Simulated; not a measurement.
Worked example: self-consistent single point of a (110) slab of Ta (cut from a parent of space group no. 229; 4 atoms in the cell) in the unnamed code.

Method of the run: PBE (plane waves, PAW; the unnamed code).

```
Ta
1.0
    2.87217     0.00000     0.00000
   -3.82956     2.70791     0.00000
    0.00000     0.00000    21.03530
Ta
4
Direct
  0.00000   0.00000   0.33277
  0.00000   0.50000   0.44426
  0.00000   0.00000   0.55574
  0.00000   0.50000   0.66723
```

Reference input (self-consistent single point, DFT, PBE, plane waves, default PAW files): basis.ecutwfc = 420 eV; kpoints.mp_grid.grid = 13 13 1; hamiltonian.xc = pbe; hamiltonian.pseudopotentials = {kind: paw} (the program's default PAW files); scf.occupations.method = gaussian; scf.occupations.width = 0.1 eV. This run's input differs from it in these lines:

Unnamed-code input:
```diff
@@ -14,3 +14,3 @@
 kpoints:
-  mp_grid: { grid: [13, 13, 1] }
+  mp_grid: { grid: [8, 8, 1] }
 hamiltonian:
```

Output (repeated stretches shortened):

```
SCF iter   1: F=—  HF=-39726.741885 eV  |F-HF|=—  |Δ(HF+E_count)|=         —  Δρ=6.66e-3  dr2=1.45e0  ethr=1.77e-3  ⟨swp⟩=6.7  Hψ=3136  notcnv=0
all-band conjugate gradients solve this SCF's bands
preconditioner: auto → LDOS
SCF iter   2: F=—  HF=-39726.692818 eV  |F-HF|=—  |Δ(HF+E_count)|=   4.91e-2  Δρ=2.40e-3  dr2=9.12e-2  ethr=1.77e-3  ⟨swp⟩=2.0  Hψ=872  notcnv=0  defer=3
   [... lines left out ...]
SCF iter   4: F=—  HF=-39726.690696 eV  |F-HF|=—  |Δ(HF+E_count)|=   1.37e-4  Δρ=1.36e-4  dr2=6.21e-5  ethr=4.84e-6  ⟨swp⟩=2.1  Hψ=864  notcnv=0  defer=13
SCF iter   5: F=—  HF=-39726.690719 eV  |F-HF|=—  |Δ(HF+E_count)|=   2.27e-5  Δρ=3.81e-5  dr2=1.42e-5  ethr=1.19e-7  ⟨swp⟩=3.0  Hψ=1260  notcnv=0  defer=10
SCF iter   6: F=—  HF=-39726.690719 eV  |F-HF|=—  |Δ(HF+E_count)|=   4.19e-7  Δρ=1.15e-5  dr2=7.28e-7  ethr=2.74e-8  ⟨swp⟩=2.6  Hψ=997  notcnv=0  defer=10
SCF iter   7: F=-39726.690720 eV  HF=-39726.690720 eV  |F-HF|=6.97e-9  |Δ(HF+E_count)|=   2.45e-7  Δρ=2.44e-6  dr2=1.63e-8  ethr=1.92e-10  ⟨swp⟩=12.2  Hψ=3400  notcnv=0
SCF 1 converged in 7 iterations: F = -39726.690720 eV  dr2 = 1.63e-8
Free energy (F): -39726.690720 eV
Internal energy: -39726.666802 eV  (E = F + TS)
E sigma→0 (E₀):  -39726.678761 eV
Entropy (-TS):   -0.023918 eV (-5.979 meV/atom)
Fermi energy:    5.756432 eV
--- Forces (eV/Å), atoms counted from 1 ---
  atom   1  Ta    -0.00000000     0.00000000     0.50732426
  atom   2  Ta    -0.00000000     0.00000000    -0.23850340
  atom   3  Ta     0.00000000    -0.00000000     0.23850340
  atom   4  Ta     0.00000000    -0.00000000    -0.50732426
--- Stress (GPa, compression-positive) ---
       -4.025088       0.029486      -0.000000
        0.029486      -4.004238      -0.000000
       -0.000000      -0.000000      -2.947606
  P = ⅓ Tr σ = -3.6590 GPa (-36.590 kbar)
  The stress holds the Pulay correction. Without it, at fixed plane waves, as pw.x and ABINIT print it: P = -3.6826 GPa
```

The run converged in 7 iterations. Against the reference run the free energy goes down by 3.1 meV/atom and the largest force goes from 0.524 to 0.507 eV/Å.

The starting cell has typed, rounded lattice constants, without a prior relaxation at this level. The slab is cut from that crystal, and its faces are unrelaxed. Its lattice was rescaled by up to half a per cent. Spin-orbit coupling is off. Spin polarisation is off.
